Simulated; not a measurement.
Defect migration in zinc-blende GaP: interstitial Li, charge state +1. Calculation: PBE, PAW (plane waves to 420 eV).

64-site cell at the relaxed PBE lattice, one k-point at (0.250, 0.250, 0.250), smearing 0.01 eV, spin-restricted, no finite-size correction. Static, classical nuclei. The charge state is imposed; whether it is stable for some Fermi level was not computed. Sites that were not tried may lie lower.

Barriers: single points on a 2×2×2 k-point mesh shifted by half a step at the bands' geometries.

The step: a direct jump of one Li atom. Atoms about the jump, Cartesian Å from the middle of the jump, before and after:

```tsv
atom	x0	y0	z0	x1	y1	z1
Li1	-0.70	-0.70	0.68	0.70	0.70	-0.68
P2	-2.07	0.72	-0.70	-2.04	0.69	-0.68
P3	0.72	-2.07	-0.70	0.69	-2.04	-0.68
P4	0.72	0.72	2.10	0.70	0.70	2.06
Ga5	-0.68	2.13	0.70	-0.76	2.15	0.77
Ga6	2.13	-0.68	0.70	2.15	-0.76	0.77
Ga7	-0.68	-0.68	-2.12	-0.77	-0.77	-2.14
Ga8	2.08	2.08	-2.06	2.15	2.15	-2.13
P9	0.71	0.71	-3.44	0.69	0.69	-3.42
P10	0.71	3.46	-0.68	0.70	3.44	-0.68
P11	3.46	0.71	-0.69	3.44	0.70	-0.68
P12	-2.07	-2.07	2.09	-2.06	-2.06	2.08
Ga13	-3.50	-0.68	0.69	-3.43	-0.69	0.70
Ga14	-0.68	-3.50	0.69	-0.69	-3.43	0.70
Ga15	-0.68	-0.68	3.50	-0.69	-0.69	3.45
```

Question: Where do these atoms stand at the saddle point, and how high is it?

Answer: 
| atom | x | y | z |
|---|---|---|---|
| Li1 | 0.04 | 0.05 | -0.04 |
| P2 | -2.09 | 0.72 | -0.71 |
| P3 | 0.72 | -2.09 | -0.71 |
| P4 | 0.72 | 0.72 | 2.10 |
| Ga5 | -0.75 | 2.22 | 0.75 |
| Ga6 | 2.22 | -0.75 | 0.75 |
| Ga7 | -0.75 | -0.75 | -2.22 |
| Ga8 | 2.06 | 2.06 | -2.05 |
| P9 | 0.69 | 0.69 | -3.45 |
| P10 | 0.69 | 3.46 | -0.68 |
| P11 | 3.46 | 0.69 | -0.68 |
| P12 | -2.04 | -2.04 | 2.06 |
| Ga13 | -3.44 | -0.68 | 0.69 |
| Ga14 | -0.68 | -3.44 | 0.69 |
| Ga15 | -0.68 | -0.68 | 3.45 |
It lies 0.58 eV above the start and 0.36 eV above the end. The check of the saddle point's order was inconclusive, and it lies on a symmetry element of the cell, where a band can be held.
